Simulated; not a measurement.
Step 2 of the relaxation of Cu vacancy in CuAl2 (I4/mcm), charge 0: positions (Å) and forces (eV/Å). The numbers are results of PBE, PAW (plane waves to 420 eV), not measurements. 4×4×4 shifted k-points, no spin polarisation. The relaxation began from host sites. No random moves were made, so the site's symmetry is held.

```
47
Lattice="6.0572 6.0572 0.0000 -6.0572 6.0572 0.0000 0.0000 0.0000 9.7533" Properties=species:S:1:pos:R:3:forces:R:3 pbc="T T T"
Al    -0.9588     2.0192     2.4140    0.0784   -0.0890    0.0125
Al    -4.0381     5.0985     0.0243   -0.0890    0.0784   -0.0125
Al     0.9588     2.0192     0.0243   -0.0784   -0.0890   -0.0125
Al    -0.9590     3.9826     0.0023   -0.0081   -0.0001   -0.0042
Al    -2.0747     5.0983     2.4360   -0.0001   -0.0081    0.0042
Al    -4.0381     7.0160     2.4140   -0.0890   -0.0784    0.0125
Al     0.9590     3.9826     2.4360    0.0081   -0.0001    0.0042
Al    -2.0747     7.0162     0.0023   -0.0001    0.0081   -0.0042
Al     2.0747     5.0983     0.0023    0.0001   -0.0081   -0.0042
Al    -0.9590     8.1319     2.4360   -0.0081    0.0001    0.0042
Al     4.0381     5.0985     2.4140    0.0890    0.0784    0.0125
Al     2.0747     7.0162     2.4360    0.0001    0.0081    0.0042
Al     0.9590     8.1319     0.0023    0.0081    0.0001   -0.0042
Al    -0.9588    10.0953     0.0243    0.0784    0.0890   -0.0125
Al     4.0381     7.0160     0.0243    0.0890   -0.0784   -0.0125
Al     0.9588    10.0953     2.4140   -0.0784    0.0890    0.0125
Cu     0.0000     0.0000     3.6278    0.0000    0.0000   -0.2393
Cu    -3.0286     3.0286     1.2192    0.0000    0.0000    0.0000
Cu    -3.0286     3.0286     3.6540    0.0000    0.0000    0.0453
Cu     3.0286     3.0286     1.2192    0.0000    0.0000    0.0000
Cu     3.0286     3.0286     3.6540    0.0000    0.0000    0.0453
Cu     0.0000     6.0572     1.2192    0.0000    0.0000    0.0000
Cu     0.0000     6.0572     3.6593    0.0000    0.0000    0.0212
Al    -0.9607     2.0577     7.3289    0.0020   -0.0048    0.0015
Al    -3.9995     5.0965     4.8628   -0.0048    0.0020   -0.0015
Al     0.9607     2.0577     4.8628   -0.0020   -0.0048   -0.0015
Al    -0.9559     3.9794     4.8764    0.0073   -0.0179   -0.0009
Al    -2.0778     5.1013     7.3153   -0.0179    0.0073    0.0009
Al    -3.9995     7.0180     7.3289   -0.0048   -0.0020    0.0015
Al     0.9559     3.9794     7.3153   -0.0073   -0.0179    0.0009
Al    -2.0778     7.0132     4.8764   -0.0179   -0.0073   -0.0009
Al     2.0778     5.1013     4.8764    0.0179    0.0073   -0.0009
Al    -0.9559     8.1351     7.3153    0.0073    0.0179    0.0009
Al     3.9995     5.0965     7.3289    0.0048    0.0020    0.0015
Al     2.0778     7.0132     7.3153    0.0179   -0.0073    0.0009
Al     0.9559     8.1351     4.8764   -0.0073    0.0179   -0.0009
Al    -0.9607    10.0568     4.8628    0.0020    0.0048   -0.0015
Al     3.9995     7.0180     4.8628    0.0048   -0.0020   -0.0015
Al     0.9607    10.0568     7.3289   -0.0020    0.0048    0.0015
Cu     0.0000     0.0000     6.0958    0.0000    0.0000    0.0000
Cu     0.0000     0.0000     8.5639    0.0000    0.0000    0.2393
Cu    -3.0286     3.0286     6.0958    0.0000    0.0000    0.0000
Cu    -3.0286     3.0286     8.5376    0.0000    0.0000   -0.0453
Cu     3.0286     3.0286     6.0958    0.0000    0.0000    0.0000
Cu     3.0286     3.0286     8.5376    0.0000    0.0000   -0.0453
Cu     0.0000     6.0572     6.0958    0.0000    0.0000    0.0000
Cu     0.0000     6.0572     8.5324    0.0000    0.0000   -0.0212
```

The cell's energy here lies 0.016 eV above the relaxed end, reached after 4 steps.
